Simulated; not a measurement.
Cost and result by functional for the adsorption energy of H on the 1x1 (110) surface of bcc W, one in a 2x2 cell, started at the site 'bridge W-W (span 2.8 Å)', in the program (plane waves, PAW). Single points on the PBE structure, on one kind of machine; costs are rough ratios of the slab run's core time (references not counted) to the cheapest single point. r2SCAN's cost holds its higher cutoff (500 against 420 eV). Differences are taken against r2SCAN for comparison alone: no measured value is at hand, so the table doesn't rank accuracy.

Slab: 17 atoms, 6.6 Å thick at the start under the adsorbate (thin: gaps and levels are the slab's own); k 6x6x1, smearing 0.1 eV, dipole-corrected; 8 atoms held, the rest relaxed; start symmetry kept, larger cells not searched; no spin, no spin-orbit, no U, no dispersion correction. At the end it is bonded to 2 W. In PBE this state lies 0.09 eV over the lowest of the starts that converged ('hollow W-W-W'). These notes are the PBE run's. Adsorption energies are against ½ H2(g). A negative adsorption energy means that the adsorbate is more stable on the surface than in its reference.

```json
[
 {"functional": "RPBE", "relative cost": "1", "adsorption energy (eV)": "-0.59", "less r2SCAN (eV)": "0.19"},
 {"functional": "r2SCAN", "relative cost": "2", "adsorption energy (eV)": "-0.77", "less r2SCAN (eV)": "0.00"},
 {"functional": "PBE (the relaxed run's value)", "relative cost": "–", "adsorption energy (eV)": "-0.71", "less r2SCAN (eV)": "0.07"}
]
```

The values span 0.19 eV, while the single points' costs differ by a factor of roughly 2. Differences are of unrounded values.

The program is a code for electronic structure.
